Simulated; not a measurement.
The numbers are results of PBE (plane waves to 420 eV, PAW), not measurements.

Host crystal: monoclinic ZrO2, with a band gap (PBE, scalar-relativistic without spin-orbit coupling).

Plane-averaged electrostatic potential energy along the normal, in eV from the highest filled level, for Ag on the 1x1 (100) surface of monoclinic ZrO2 (cut with top plane 2 O), one in a 1x1 cell, started at the site 'top O':

(z (Å), V (eV)): (5.51, 5.05); (5.80, 5.05); (6.09, 5.05); (6.38, 5.05); (6.67, 5.05); (6.96, 5.05); (7.25, 5.05); (7.54, 5.04); (7.83, 5.03); (8.12, 5.00); (8.41, 4.92); (8.70, 4.71); (8.99, 4.14); (9.28, 1.93); (9.57, -1.33); (9.86, -3.85); (10.15, -5.76); (10.44, -8.06); (10.73, -10.63); (11.02, -11.36); (11.31, -10.61); (11.60, -8.24); (11.89, -7.47); (12.18, -7.61); (12.47, -9.43); (12.76, -11.37); (13.05, -11.37); (13.34, -9.77); (13.63, -7.08); (13.92, -4.88); (14.21, -3.69); (14.50, -3.72); (14.79, -3.68); (15.08, -4.88); (15.37, -7.08); (15.66, -9.78); (15.95, -11.29); (16.24, -10.99); (16.53, -9.17); (16.82, -7.80); (17.11, -7.72); (17.40, -8.03); (17.69, -10.02); (17.98, -11.05); (18.27, -10.88); (18.56, -8.35); (18.85, -5.91); (19.14, -4.46); (19.43, -3.39); (19.72, -1.76); (20.01, -0.11); (20.30, 0.25); (20.59, 0.97); (20.88, 2.18); (21.17, 3.39); (21.46, 3.97); (21.75, 4.20); (22.04, 4.30); (22.33, 4.35); (22.62, 4.37); (22.91, 4.38); (23.20, 4.39); (23.49, 4.39); (23.78, 4.39); (24.07, 4.39); (24.36, 4.39); (24.65, 4.39)

Slab: 25 atoms, 9.4 Å thick at the start under the adsorbate (thin: gaps and levels are the slab's own); k 4x4x1, smearing 0.01 eV, dipole-corrected; 12 atoms held, the rest relaxed; no symmetry held; spin-polarised, ending with about 1.0 μB a cell; orders that need a larger cell were not tried, no spin-orbit, no U, no dispersion correction. At the end it is bonded to O + 4 Zr. In PBE it is, or lies within 0.03 eV of, the lowest of the starts that converged.

Task: The surface cell has an area of 28.19 Å². What dipole along the normal does the step between the two vacuum levels imply?

Result: the top vacuum level lies 0.66 eV below the bottom one; p = −ε₀ A ΔV (ε₀ = 0.005526 e/(V·Å)) gives 0.10 e·Å a cell.
